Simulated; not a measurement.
Input for tetragonal HfO2 with Ta and N, 48 sites:

Input:
```yaml
crystal:
  lattice:
    - [7.2087303, 7.2087303, 0.0]
    - [-7.2087303, 7.2087303, 0.0]
    - [0.0, 0.0, 5.2640623]
  atoms:
    - { symbol: Ta, position: [0.242043343, 0.492043362, 0.498093083] }
    - { symbol: Hf, position: [0.498724876, 0.74872488, 0.506892312] }
    - { symbol: Hf, position: [0.248511173, 0.001645304, 0.502408901] }
    - { symbol: Hf, position: [0.500580407, 0.249015132, 0.494121923] }
    - { symbol: Hf, position: [0.751645327, 0.498511196, 0.502408883] }
    - { symbol: Hf, position: [-0.000984848, 0.750580356, 0.494121943] }
    - { symbol: Hf, position: [0.749402878, -0.000597145, 0.500764098] }
    - { symbol: Hf, position: [0.000263665, 0.250263671, 0.496349077] }
    - { symbol: Hf, position: [-0.000140806, 0.496692843, 0.004118939] }
    - { symbol: Hf, position: [0.25016405, 0.753626644, 0.00119634] }
    - { symbol: Hf, position: [-0.001023829, -0.000886208, 0.000172841] }
    - { symbol: Hf, position: [0.246692819, 0.249859162, 0.004118885] }
    - { symbol: Hf, position: [0.503626648, 0.500164048, 0.001196397] }
    - { symbol: Hf, position: [0.749814403, 0.748353458, -0.001085724] }
    - { symbol: Hf, position: [0.498353476, -0.000185662, -0.001085687] }
    - { symbol: Hf, position: [0.749113824, 0.248976194, 0.000172828] }
    - { symbol: N, position: [0.130202384, 0.380202396, 0.301331971] }
    - { symbol: O, position: [0.366826366, 0.616826339, 0.332081832] }
    - { symbol: O, position: [0.126165563, 0.876772282, 0.308481552] }
    - { symbol: O, position: [0.373981818, 0.122708342, 0.308995673] }
    - { symbol: O, position: [0.626772271, 0.376165558, 0.308481588] }
    - { symbol: O, position: [0.872708324, 0.623981804, 0.308995684] }
    - { symbol: O, position: [0.625108472, 0.875108437, 0.313869711] }
    - { symbol: O, position: [0.874168749, 0.124168768, 0.30914071] }
    - { symbol: O, position: [0.12805285, 0.378052848, 0.799094633] }
    - { symbol: O, position: [0.384132005, 0.634132017, 0.829998949] }
    - { symbol: O, position: [0.122721565, 0.873264318, 0.806211537] }
    - { symbol: O, position: [0.376945909, 0.129958299, 0.809194478] }
    - { symbol: O, position: [0.623264244, 0.372721563, 0.806211511] }
    - { symbol: O, position: [0.87995827, 0.626945968, 0.80919447] }
    - { symbol: O, position: [0.623494792, 0.873494819, 0.812067484] }
    - { symbol: O, position: [0.873986735, 0.123986738, 0.811108157] }
    - { symbol: O, position: [0.118786236, 0.632328909, 0.176614347] }
    - { symbol: O, position: [0.37799896, 0.871046418, 0.196056098] }
    - { symbol: O, position: [0.123470519, 0.124230341, 0.194089652] }
    - { symbol: O, position: [0.382328925, 0.368786214, 0.176614447] }
    - { symbol: O, position: [0.621046464, 0.627999009, 0.196056059] }
    - { symbol: O, position: [0.876388576, 0.872626709, 0.191546348] }
    - { symbol: O, position: [0.622626741, 0.126388617, 0.191546318] }
    - { symbol: O, position: [0.874230352, 0.37347049, 0.194089645] }
    - { symbol: O, position: [0.132761004, 0.622621612, 0.672783232] }
    - { symbol: O, position: [0.374518275, 0.879017718, 0.694246106] }
    - { symbol: O, position: [0.124457385, 0.125816809, 0.695345883] }
    - { symbol: O, position: [0.372621601, 0.382760967, 0.672783333] }
    - { symbol: O, position: [0.629017756, 0.624518311, 0.694246118] }
    - { symbol: O, position: [0.873994361, 0.874658338, 0.690105774] }
    - { symbol: O, position: [0.624658342, 0.123994398, 0.690105811] }
    - { symbol: O, position: [0.875816777, 0.374457398, 0.695345885] }
basis:
  ecutwfc: 420
  ecutrho_ratio: 4
  xc_grid: 2
kpoints:
  mp_grid: { grid: [2, 2, 4] }
hamiltonian:
  xc: pbe
  dispersion: none
  pseudopotentials: { kind: paw }
scf:
  n_extra_bands: 36
  occupations: { method: fermi_dirac, width: 0.01 }
output:
  forces: true
  stress: true
  eigenstates: { kpoints: [[0, 0, 0]], e_range: [-4.0, 6.0], localisation: true }
relax:
  f_tol: 0.03
  max_steps: 100
  cell: { stress_tol: 0.15 }
```

These are PBE (plane waves to 420 eV, PAW) values and carry that method's errors. No spin–orbit coupling; the runs are not spin-polarised. Its k-point mesh 2×2×4, Fermi–Dirac width 0.01 eV.

Q: Write the closing report of this run, without the band table and long remarks, to eight decimals at most.

A: 
```
SCF converged after 4 iterations
Free energy (F): -263810.520813 eV
Harris-Foulkes:  -263810.520813 eV  (|F-HF|=1.85e-8)
Internal energy: -263810.520813 eV  (E = F + TS)
E sigma→0 (E₀):  -263810.520813 eV
Fermi energy:    15.593972 eV
--- Per-component energies (eV) ---
  E_band       = -460.858041
  E_kinetic    = 12237.129139
  E_local      = -96236.202687  (includes V_loc(G=0)·N_el)
  E_nonlocal   = -17098.950237
  E_hartree    = 43844.132321
  E_xc         = -7065.022159
  E_vxc        = -7190.796022  (∫ρ·V_xc dr)
  E_paw        = -117330.016962  (= ΣΔE_a)
  E_vpaw       = 20139.621641  (= ΣTr[D̂ρ^β])
  E_aug_tail   = 0.077026  (compensation charges beyond the density's cutoff)
  E_ewald      = -82161.667254
  E_smearing   = 0.000000  (= −TS)
  E_closure    = 0.000000  (closes the sum)
  Σ components = -263810.520813   (vs F -263810.520813, Δ=0.00e0)
--- Forces (eV/Å), atoms counted from 1 ---
  atom   1  Ta     0.00000000     0.00340395     0.00055038
  atom   2  Hf     0.00000000    -0.00142763     0.00025518
  atom   3  Hf     0.00247314     0.00174261    -0.00059974
  atom   4  Hf    -0.00195061     0.00005811     0.00138056
  atom   5  Hf    -0.00247314     0.00174261    -0.00059974
  atom   6  Hf     0.00195061     0.00005811     0.00138056
  atom   7  Hf     0.00000000    -0.00252121     0.00253308
  atom   8  Hf     0.00000000     0.00362131     0.00118375
  atom   9  Hf     0.00074879     0.00092691    -0.00037391
  atom  10  Hf    -0.00251509     0.00165963     0.00263846
  atom  11  Hf     0.00210679     0.00071085     0.00139637
  atom  12  Hf    -0.00074879     0.00092691    -0.00037391
  atom  13  Hf     0.00251509     0.00165963     0.00263846
  atom  14  Hf    -0.00041875    -0.00130781    -0.00164555
  atom  15  Hf     0.00041875    -0.00130781    -0.00164555
  atom  16  Hf    -0.00210679     0.00071085     0.00139637
  atom  17  N      0.00000000    -0.00405938     0.00113687
  atom  18  O      0.00000000     0.00017786    -0.00154617
  atom  19  O     -0.00010265     0.00370444    -0.00306709
  atom  20  O     -0.00029671    -0.00128574    -0.00293475
  atom  21  O      0.00010265     0.00370444    -0.00306709
  atom  22  O      0.00029671    -0.00128574    -0.00293475
  atom  23  O      0.00000000    -0.00077547    -0.00039809
  atom  24  O      0.00000000    -0.00182265    -0.00245516
  atom  25  O      0.00000000     0.00373983     0.00042987
  atom  26  O      0.00000000    -0.00242288     0.00113237
  atom  27  O     -0.00114795     0.00042185     0.00100864
  atom  28  O      0.00147448    -0.00316808     0.00352989
  atom  29  O      0.00114795     0.00042185     0.00100864
  atom  30  O     -0.00147448    -0.00316808     0.00352989
  atom  31  O      0.00000000    -0.00040501     0.00120334
  atom  32  O      0.00000000    -0.00127050     0.00177062
  atom  33  O     -0.00154744    -0.00111603    -0.00032993
  atom  34  O      0.00102722     0.00041777     0.00019625
  atom  35  O     -0.00127193    -0.00080342    -0.00138272
  atom  36  O      0.00154744    -0.00111603    -0.00032993
  atom  37  O     -0.00102722     0.00041777     0.00019625
  atom  38  O     -0.00099189     0.00158178    -0.00114668
  atom  39  O      0.00099189     0.00158178    -0.00114668
  atom  40  O      0.00127193    -0.00080342    -0.00138272
  atom  41  O     -0.00025202    -0.00083187    -0.00109698
  atom  42  O     -0.00011111    -0.00084133    -0.00030086
  atom  43  O     -0.00021711    -0.00225006     0.00093925
  atom  44  O      0.00025202    -0.00083187    -0.00109698
  atom  45  O      0.00011111    -0.00084133    -0.00030086
  atom  46  O     -0.00115216     0.00227450    -0.00110591
  atom  47  O      0.00115216     0.00227450    -0.00110591
  atom  48  O      0.00021711    -0.00225006     0.00093925
  max |Σ_I F_I| component: 2.64e-5 eV/Å
--- Stress (GPa, compression-positive) ---
       -0.019740       0.000000       0.000000
        0.000000       0.056700       0.067742
        0.000000       0.067742       0.021569
  P = ⅓ Tr σ = 0.0195 GPa (0.195 kbar)
--- Relaxed structure (36 steps of the walk, 33 accepted, 4 SCFs on fresh bases) ---
  F+E_penalty+E_count = -263810.52081339 eV   max|allowed force component| = 4.060e-3 eV/Å   (the final SCF, on the basis selected at the relaxed cell)
  cell:  # Å, volume = 569.4845 Å³
    - [6.97259919, 7.65978400, 0.93903033]
    - [-6.97259919, 7.65978400, 0.93903033]
    - [0.0, 0.68571218, 5.41545569]
  atoms:
    - { symbol: Ta, position: [0.22470904, 0.47470904, 0.47655613] }
    - { symbol: Hf, position: [0.47852439, 0.72852439, 0.48075396] }
    - { symbol: Hf, position: [0.22906749, -0.02105340, 0.48197704] }
    - { symbol: Hf, position: [0.47907560, 0.22919176, 0.48009536] }
    - { symbol: Hf, position: [0.72894660, 0.47906749, 0.48197704] }
    - { symbol: Hf, position: [-0.02080824, 0.72907560, 0.48009536] }
    - { symbol: Hf, position: [0.72968108, -0.02031892, 0.48146713] }
    - { symbol: Hf, position: [-0.01869814, 0.23130186, 0.48034460] }
    - { symbol: Hf, position: [0.02314437, 0.51713018, 0.02564634] }
    - { symbol: Hf, position: [0.27126297, 0.77123748, 0.01960526] }
    - { symbol: Hf, position: [0.02040280, 0.02057676, 0.01960314] }
    - { symbol: Hf, position: [0.26713018, 0.27314437, 0.02564634] }
    - { symbol: Hf, position: [0.52123748, 0.52126297, 0.01960526] }
    - { symbol: Hf, position: [0.77154367, 0.77073183, 0.01952447] }
    - { symbol: Hf, position: [0.52073183, 0.02154367, 0.01952447] }
    - { symbol: Hf, position: [0.77057676, 0.27040280, 0.01960314] }
    - { symbol: N, position: [0.12524323, 0.37524323, 0.31691896] }
    - { symbol: O, position: [0.36677431, 0.61677431, 0.32139052] }
    - { symbol: O, position: [0.12154078, 0.87029699, 0.31810520] }
    - { symbol: O, position: [0.37084650, 0.12074661, 0.31869318] }
    - { symbol: O, position: [0.62029699, 0.37154078, 0.31810520] }
    - { symbol: O, position: [0.87074661, 0.62084650, 0.31869318] }
    - { symbol: O, position: [0.62105723, 0.87105723, 0.31886450] }
    - { symbol: O, position: [0.87152584, 0.12152584, 0.31616517] }
    - { symbol: O, position: [0.12890969, 0.37890969, 0.82091589] }
    - { symbol: O, position: [0.38041434, 0.63041434, 0.83295450] }
    - { symbol: O, position: [0.12951837, 0.87793755, 0.83274044] }
    - { symbol: O, position: [0.38113076, 0.13390271, 0.83365415] }
    - { symbol: O, position: [0.62793755, 0.37951837, 0.83274044] }
    - { symbol: O, position: [0.88390271, 0.63113076, 0.83365415] }
    - { symbol: O, position: [0.63068644, 0.88068644, 0.83380110] }
    - { symbol: O, position: [0.87988520, 0.12988520, 0.83378512] }
    - { symbol: O, position: [0.12995766, 0.63157962, 0.18081481] }
    - { symbol: O, position: [0.38043725, 0.87769584, 0.18385182] }
    - { symbol: O, position: [0.12993267, 0.12820747, 0.18265896] }
    - { symbol: O, position: [0.38157962, 0.37995766, 0.18081481] }
    - { symbol: O, position: [0.62769584, 0.63043725, 0.18385182] }
    - { symbol: O, position: [0.87980546, 0.87819702, 0.18424279] }
    - { symbol: O, position: [0.62819702, 0.12980546, 0.18424279] }
    - { symbol: O, position: [0.87820747, 0.37993267, 0.18265896] }
    - { symbol: O, position: [0.12364841, 0.61255350, 0.65750959] }
    - { symbol: O, position: [0.37082146, 0.87071676, 0.66771828] }
    - { symbol: O, position: [0.12009509, 0.11833057, 0.66935909] }
    - { symbol: O, position: [0.36255350, 0.37364841, 0.65750959] }
    - { symbol: O, position: [0.62071676, 0.62082146, 0.66771828] }
    - { symbol: O, position: [0.87068986, 0.87038692, 0.66724133] }
    - { symbol: O, position: [0.62038692, 0.12068986, 0.66724133] }
    - { symbol: O, position: [0.86833057, 0.37009509, 0.66935909] }
```

The relaxed structure is no longer tetragonal HfO2: with the cell free, it sheared strongly and grew from 547.1 to 569.5 Å³. The energy above belongs to this sheared structure, not to the doped tetragonal phase.

Cost: very roughly 110 core-minutes.
